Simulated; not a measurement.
K2NiO2: magnetic orders

The reference is K₂NiO₂ (space group I4/mmm, No. 139; a = 3.917 Å, c = 12.617 Å; ferromagnetic).

Each order is relaxed in cell and atoms; arrows give the starting signs on the magnetic atoms, and q is in reciprocal vectors of the primitive (5-atom) cell.

Calculations: PBEsol, PAW, 420 eV (no spin-orbit coupling).

Notes on the quantities. energy relative to the base: σ→0; k-meshes differ between the cells, and the non-magnetic entry is given to 0.01 eV only; gap character: in this cell's own zone, which can be folded.

```json
[
 {"variant": "base", "energy relative to the base": "0 meV/atom", "band gap": "0.70 eV", "gap character": "–", "volume per atom": "19.35 Å³"},
 {"variant": "↑↓ start, q = (0, 1/2, 0), 10 atoms", "energy relative to the base": "-2 meV/atom", "band gap": "0.97 eV", "gap character": "indirect, V₂ → L₂", "volume per atom": "19.33 Å³"},
 {"variant": "↑↓ start, q = (1/2, 1/2, 1/2), 10 atoms", "energy relative to the base": "0 meV/atom", "band gap": "0.70 eV", "gap character": "indirect, A → X", "volume per atom": "19.35 Å³"},
 {"variant": "non-magnetic", "energy relative to the base": "___", "band gap": "___", "gap character": "–", "volume per atom": "___"},
 {"variant": "↑↓ start, q = (0, 0, 1/2), 10 atoms", "energy relative to the base": "-2 meV/atom", "band gap": "1.04 eV", "gap character": "indirect, Γ → T", "volume per atom": "19.35 Å³"}
]
```

Problem. Some entries are withheld; estimate them.

Solution. 
- non-magnetic, energy relative to the base: +0.13 eV/atom
- non-magnetic, band gap: zero
- non-magnetic, volume per atom: 19.18 Å³

Other magnetic orders, which the real material may have, were not ruled out. Whether these cells are dynamically stable was not tested. No Hubbard U is applied, and correlation can decide whether such a compound is a metal. Spin-polarised in the final run: ↑↓ start, q = (0, 1/2, 0), 10 atoms, base, ↑↓ start, q = (1/2, 1/2, 1/2), 10 atoms and ↑↓ start, q = (0, 0, 1/2), 10 atoms; the other runs are not. A zero or small gap of K2NiO2 can be the functional's error rather than a property of the material. k-point labels follow each cell's own Brillouin zone.
